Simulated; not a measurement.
H on the 1x1 (0001) surface of Ti3Al (cut with top plane Al + 3 Ti), one in a 1x1 cell, energies for each (28.7 Å²). Energies are against ½ H2(g), without zero-point or thermal terms; each row is named by its start.

Host crystal: Ti3Al, a metal or without a clear band gap (PBE).

Calculation: PBE (plane waves to 420 eV, PAW).

Slab: 17 atoms, 7.1 Å thick at the start under the adsorbate (thin: gaps and levels are the slab's own); k 6x6x1, smearing 0.1 eV, dipole-corrected; 8 atoms held, the rest relaxed; each run with such symmetry as its start has; no spin, no spin-orbit, no U, no dispersion correction.

A negative adsorption energy means that the adsorbate is more stable on the surface than in its reference. Starts that drift may end in the same place. Heights count from the host atoms within 0.3 Å of the top one.

```json
[
 {"starting site": "top Al", "E_ads (eV)": "0.55", "height (Å)": "1.74", "nearest host atom (Å)": "Al 1.66", "bonded to": "Al", "Δ work function (eV)": "?", "lateral drift (Å)": "0.0"},
 {"starting site": "top Ti", "E_ads (eV)": "-1.20", "height (Å)": "1.06", "nearest host atom (Å)": "Ti 2.01", "bonded to": "3 Ti", "Δ work function (eV)": "0.03", "lateral drift (Å)": "1.7"},
 {"starting site": "hollow Al-Ti-Ti over Ti at depth 2.3 Å", "E_ads (eV)": "-1.20", "height (Å)": "1.06", "nearest host atom (Å)": "Ti 2.01", "bonded to": "3 Ti", "Δ work function (eV)": "0.03", "lateral drift (Å)": "1.6"},
 {"starting site": "hollow Al-Ti-Ti", "E_ads (eV)": "-0.79", "height (Å)": "1.08", "nearest host atom (Å)": "Ti 1.92", "bonded to": "2 Ti", "Δ work function (eV)": "?", "lateral drift (Å)": "0.1"},
 {"starting site": "bridge Ti-Ti (span 3.0 Å)", "E_ads (eV)": "-1.20", "height (Å)": "1.06", "nearest host atom (Å)": "Ti 2.01", "bonded to": "3 Ti", "Δ work function (eV)": "0.03", "lateral drift (Å)": "0.8"}
]
```

Task: Complete the blanks.

Result: 
- top Al, Δ work function (eV): -0.08
- hollow Al-Ti-Ti, Δ work function (eV): 0.02
